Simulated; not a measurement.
Consider MoTe2 (space group P6_3/mmc, No. 194; layered, stacked along the Cartesian z axis).

```
MoTe2
1.0
    3.43402     0.00000     0.00000
   -1.71701     2.97395     0.00000
    0.00000     0.00000    13.32941
Te Mo
4 2
Cartesian
  1.71701   0.99132   5.14791
  0.00000   1.98263  11.81262
  0.00000   1.98263   8.18149
  1.71701   0.99132   1.51679
  1.71701   0.99132   9.99706
  0.00000   1.98263   3.33235
```

Cartesian axes are those of the cell as printed.

Method: DFT with PBEsol-D3(BJ), PAW potentials and a 420 eV plane-wave cutoff, no spin-orbit coupling.

Base values:

| Item | Value |
|---|---|
| Band gap | 0.33 eV |
| Smallest direct gap | 0.79 eV |

Perturbation: biaxial strain +1.80 %, plane normal [001], relaxed out of plane (Cartesian); in-plane vectors clamped, the third vector and the atoms free.

**Question.** Estimate the effect on the band gap, smallest direct gap, ratio −ε⊥/ε∥ and in-plane stress.

**Answer.** The band gap shrinks by 0.104 eV, from 0.33 eV to 0.22 eV; the smallest direct gap increases by 0.14 eV to 0.93 eV; the ratio −ε⊥/ε∥ is 0.49; the mean in-plane stress (compression positive) comes out as -3.0 GPa.

Spin-orbit coupling, missing from the scalar runs, can matter with Te. Stability against distortions was not tested. The zero or small gap of MoTe2 under biaxial strain +1.80 %, plane normal [001], relaxed out of plane can change with the level of theory.
